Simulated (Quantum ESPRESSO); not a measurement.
Quantum ESPRESSO run on KF (Fm-3m, 2 atoms in the cell): dielectric-response calculation.

Method of the run: PBE, PseudoDojo standard norm-conserving (PBE) pseudopotentials (plane waves; Quantum ESPRESSO 7.5).

```yaml
crystal:
  lattice:
    - [0.00000, 2.68838, 2.68838]
    - [2.68838, 0.00000, 2.68838]
    - [2.68838, 2.68838, 0.00000]
  atoms:
    - { symbol: K, position: [0.00000, 0.00000, 0.00000] }
    - { symbol: F, position: [0.50000, 0.50000, 0.50000] }
```

Reference input (self-consistent single point, DFT, PBE, plane waves, PseudoDojo standard norm-conserving (PBE) pseudopotentials): ecutwfc = 85 Ry; occupations = smearing; smearing = fd; degauss = 0.0036749 Ry; potentials = {K: K.upf, F: F.upf}; K_POINTS = automatic 8 8 8 0 0 0; conv_thr = 1e-08 Ry. This run's input differs from it in these lines:

```diff
@@ -12,6 +12,5 @@
     ntyp = 2,
-    ecutwfc = 85,
-    occupations = 'smearing',
-    smearing = 'fd',
-    degauss = 0.0036749,
+    ecutwfc = 110,
+    occupations = 'fixed',
+    nbnd = 10,
 /
```

Step 2 (ph.x):

```fortran
phonons at the zone centre
&INPUTPH
    prefix = 'run',
    outdir = './tmp',
    tr2_ph = 1.0d-14,
    trans = .false.,
    epsil = .true.,
    zeu = .true.,
/
0.0 0.0 0.0
```

The program printed (abridged):

Output of step 1:

```
     Self-consistent Calculation

     iteration #  1     ecut=   110.00 Ry     beta= 0.70

     total energy              =    -109.52067365 Ry
     estimated scf accuracy    <       0.27930779 Ry

     iteration #  2     ecut=   110.00 Ry     beta= 0.70

     total energy              =    -109.57332957 Ry
     estimated scf accuracy    <       0.34561718 Ry

     iteration #  3     ecut=   110.00 Ry     beta= 0.70

     total energy              =    -109.64846999 Ry
     estimated scf accuracy    <       0.00238676 Ry

   [... 4 blocks of this kind left out ...]

     iteration #  8     ecut=   110.00 Ry     beta= 0.70

     total energy              =    -109.64937806 Ry
     estimated scf accuracy    <       0.00000002 Ry

     iteration #  9     ecut=   110.00 Ry     beta= 0.70
     End of self-consistent calculation

     highest occupied, lowest unoccupied level (ev):     1.4101    7.5114

!    total energy              =    -109.64937806 Ry
     estimated scf accuracy    <          1.6E-09 Ry

     convergence has been achieved in   9 iterations

     Forces acting on atoms (cartesian axes, Ry/au):

     atom    1 type  1   force =     0.00000000    0.00000000    0.00000000
     atom    2 type  2   force =     0.00000000    0.00000000    0.00000000

     Total force =     0.000000     Total SCF correction =     0.000000

          total   stress  (Ry/bohr**3)                   (kbar)     P=        6.68
   0.00004544  -0.00000000  -0.00000000            6.68       -0.00       -0.00
  -0.00000000   0.00004544  -0.00000000           -0.00        6.68       -0.00
  -0.00000000  -0.00000000   0.00004544           -0.00       -0.00        6.68

   JOB DONE.
```

Output of step 2:

```
     Reading xml data from directory:

     ./tmp/run.save/

     G-vector sticks info
     --------------------
     sticks:   dense  smooth     PW     G-vecs:    dense   smooth      PW
     Sum        1555    1555    451                40821    40821    6375

     Reading collected, re-writing distributed wavefunctions in ./tmp/

     Number and degeneracy of irreps per q-point
       N         xq(1)         xq(2)         xq(3)   N irreps
       1   0.000000000   0.000000000   0.000000000       2
        3   3

     Calculation of q =    0.0000000   0.0000000   0.0000000

     phonons at the zone centre

     bravais-lattice index     =            0
     lattice parameter (alat)  =       7.1846  a.u.
     unit-cell volume          =     262.2383 (a.u.)^3
     number of atoms/cell      =            2
     number of atomic types    =            2
     kinetic-energy cut-off    =     110.0000  Ry
     charge density cut-off    =     440.0000  Ry
     convergence threshold     =      1.0E-14
     beta                      =       0.7000
     number of iterations used =            4
     Exchange-correlation= PBE
                           (   1   4   3   4   0   0   0)

     crystal axes: (cart. coord. in units of alat)
               a(1) = (  0.0000  0.7071  0.7071 )
               a(2) = (  0.7071  0.0000  0.7071 )
               a(3) = (  0.7071  0.7071  0.0000 )

     reciprocal axes: (cart. coord. in units 2 pi/alat)
               b(1) = ( -0.7071  0.7071  0.7071 )
               b(2) = (  0.7071 -0.7071  0.7071 )
               b(3) = (  0.7071  0.7071 -0.7071 )

     Atoms inside the unit cell:

     Cartesian axes

     site n.  atom      mass           positions (alat units)
        1  K      39.0983   tau(    1) = (    0.00000    0.00000    0.00000  )
        2  F      18.9984   tau(    2) = (    0.70711    0.70711    0.70711  )

     49 Sym.Ops. (with q -> -q+G )

     G cutoff =  575.3079  (  40821 G-vectors)     FFT grid: ( 48, 48, 48)
     number of k points=    29
                       cart. coord. in units 2pi/alat
        k(    1) = (   0.0000000   0.0000000   0.0000000), wk =   0.0039062
        k(    2) = (   0.0883883   0.0883883  -0.0883883), wk =   0.0312500
        k(    3) = (   0.1767767   0.1767767  -0.1767767), wk =   0.0312500
   [... 26 lines left out ...]

     ./K.upf
     Pseudo is Norm-conserving + core correction, Zval =  9.0
     Using radial grid of 2222 points,  6 beta functions with:

     ./F.upf
     Pseudo is Norm-conserving + core correction, Zval =  7.0
     Using radial grid of  832 points,  5 beta functions with:

     Mode symmetry, O_h (m-3m)  point group:

     Electric field:
     Dielectric constant
     Born effective charges as d Force / d E

     Atomic displacements:
     There are    2 irreducible representations

     Representation     1      3 modes -  To be done

     Representation     2      3 modes -  To be done

     Electric Fields Calculation

      iter #   1   av.it.:   6.4
      thresh= 1.000E-02 alpha_mix =  0.700 |ddv_scf|^2 =  2.928E-08

      iter #   2   av.it.:  12.5
      thresh= 1.711E-05 alpha_mix =  0.700 |ddv_scf|^2 =  4.571E-09

   [... 3 blocks of this kind left out ...]

      iter #   6   av.it.:  12.4
      thresh= 2.142E-08 alpha_mix =  0.700 |ddv_scf|^2 =  6.719E-16

     End of electric fields calculation

          Dielectric constant in cartesian axis

          (       1.968804255       0.000000000       0.000000000 )
          (       0.000000000       1.968804255       0.000000000 )
          (       0.000000000       0.000000000       1.968804255 )

          Effective charges (d Force / dE) in cartesian axis without acoustic sum rule applied (asr)

           atom    1  K     Mean Z*:        1.13616
      Ex  (        1.13616       -0.00000       -0.00000 )
      Ey  (       -0.00000        1.13616       -0.00000 )
      Ez  (       -0.00000       -0.00000        1.13616 )
           atom    2  F     Mean Z*:       -1.13625
      Ex  (       -1.13625        0.00000        0.00000 )
      Ey  (        0.00000       -1.13625       -0.00000 )
      Ez  (       -0.00000       -0.00000       -1.13625 )

          Effective charges Sum: Mean:       -0.00009
             -0.00009        0.00000       -0.00000
              0.00000       -0.00009       -0.00000
             -0.00000       -0.00000       -0.00009

          Effective charges (d Force / dE) in cartesian axis with asr applied:
           atom    1  K     Mean Z*:        1.13621
      E*x (        1.13621       -0.00000       -0.00000 )
      E*y (       -0.00000        1.13621       -0.00000 )
      E*z (       -0.00000       -0.00000        1.13621 )
           atom    2  F     Mean Z*:       -1.13621
      E*x (       -1.13621        0.00000        0.00000 )
      E*y (        0.00000       -1.13621        0.00000 )
      E*z (        0.00000        0.00000       -1.13621 )
   JOB DONE.
```

The run converged in 9 iterations. 

Summary of the result:
```
Quantity                                                                                             Value
----------------------------------------------------------------------------------------  ----------------
Free energy E − TS                                                                           -1491.8558 eV
Top of the valence band (on the code's own zero)                                                   1.41 eV
Gap on the k-point mesh                                                                            6.10 eV
Pressure                                                                                          0.67 GPa
ε∞ at this k-point mesh, which may be far from converged in small-gap cells (xx, yy, zz)  1.97, 1.97, 1.97
Born charges at this mesh (mean of the diagonal, e)                                        K 1.14, F -1.14
```

The starting cell has typed, rounded lattice constants, without a prior relaxation at this level. Its lattice was rescaled by up to half a per cent.
